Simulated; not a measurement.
A structure of diamond-type Sn, (110) cell, strained to Sn -1.0% (held in plane at the lattice of Sn strained by -1 %) (the substrate's cell is 0.1 % off cubic on its mesh, so the two in-plane strains differ) off equilibrium:

```xyz
4
Lattice="4.6633 0.0000 0.0000 0.0000 6.5855 0.0000 0.0000 0.0000 4.7434" Properties=species:S:1:pos:R:3 pbc="T T T"
Sn     0.0000     0.0000     0.0000
Sn     2.3316     1.6464     0.0000
Sn     2.3316     3.2927     2.3717
Sn     0.0000     4.9391     2.3717
```

Calculation: PBE (plane waves to 420 eV, PAW). Scalar-relativistic, without spin–orbit coupling. Its k-point mesh 7×5×7, Fermi–Dirac width 0.01 eV.

What forces act on the atoms (eV/Å, in the order given), and what is the pressure?


```tsv
atom	Fx	Fy	Fz
Sn1	0.000	-0.150	0.000
Sn2	0.000	0.150	0.000
Sn3	0.000	-0.150	0.000
Sn4	0.000	0.150	0.000
```

Pressure: 0.47 GPa.
